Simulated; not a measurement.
# H on the 1x1 (111) surface of fcc Ir, one in a 2x1 cell, started at the site 'bridge Ir-Ir (span 2.7 Å)'

Calculation: PBE (plane waves to 420 eV, PAW).

Model: 9-atom slab, 6.6 Å thick at the start under the adsorbate (thin: gaps and levels are the slab's own), 6x12x1 mesh, Fermi-Dirac 0.1 eV, dipole correction, 4 atoms held, the rest relaxed; held to the start's symmetry, so lower structures may exist; no spin, no spin-orbit, no U, no dispersion correction. At the end it is bonded to 2 Ir. In PBE this state lies 0.05 eV over the lowest of the starts that converged ('top Ir').

adsorption energy against ½ H2(g): -342 meV
work function of the top face: 5.19 eV
change of the work function: -0.30 eV
change of the step from the bottom to the top vacuum level, against the clean slab: -0.30 eV
energy released by relaxation: 0.048 eV
height of the binding atom over the mean of the host atoms within 0.3 Å of the top one: 1.216 Å
nearest host atoms of the binding atom: Ir at 1.80 Å, Ir at 2.68 Å, Ir at 3.52 Å
largest move of a host atom: 0.09 Å
caution: the clean host was not checked against rearrangement in a larger or rattled cell
cost: roughly 110 core-seconds

A negative adsorption energy means that the adsorbate is more stable on the surface than in its reference.
